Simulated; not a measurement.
Surface: Si(100) 2x1 dimer surface, one row of 4 dimers, 5 layers, bottom layer H-capped and fixed, every top atom capped by H; cell 7.7 x 15.3 Å; about 5 Å thick over its heavy atoms, 24 atoms held; the lower dihydride is canted and the layers over it are shifted sideways by a few tenths of an Å, alike in all states. All values below come from PBE-D3(BJ) (plane waves to 420 eV, PAW). Sampling: 2x1x1 k points. The slab states are spin-polarised. Slab thickness, cell and mesh are as stated and are not converged limits. Energies are static: no zero-point or thermal part. Relaxed states are local minima reached from one prepared geometry each.

End state of this step: SiH3 abstracts H from the surface. Atoms near the product:

```
atom    x (Å)  y (Å)   z (Å)
------  -----  -----  ------
Si(1)   9.339  4.466   7.604
Si(3)   4.070  4.463   7.594
Si(5)   8.723  6.384   6.391
Si(7)   4.700  6.383   6.385
Si(11)  6.712  6.367   5.134
H(30)   8.812  4.444   9.010
H(31)   4.595  4.422   9.001
Si(32)  9.334  8.307   7.600
Si(34)  4.056  8.309   7.540
H(60)   4.870  6.869  10.318
H(61)   8.821  8.300   9.009
Si(a0)  6.298  6.436  10.259
H(a1)   6.455  5.115  10.938
H(a2)   7.155  7.453  10.935
H(a3)   6.717  6.315   8.831
```

### Question
What energy does it take to move SiH4 into the gas, one a cell, with the surface relaxed behind it, and what are its closest contacts before it leaves?

### Answer
0.26 eV. Its closest contact to the surface is H(a2) to H(61) at 2.68 Å; no covalent or hydrogen bond holds it, so it is physisorbed.
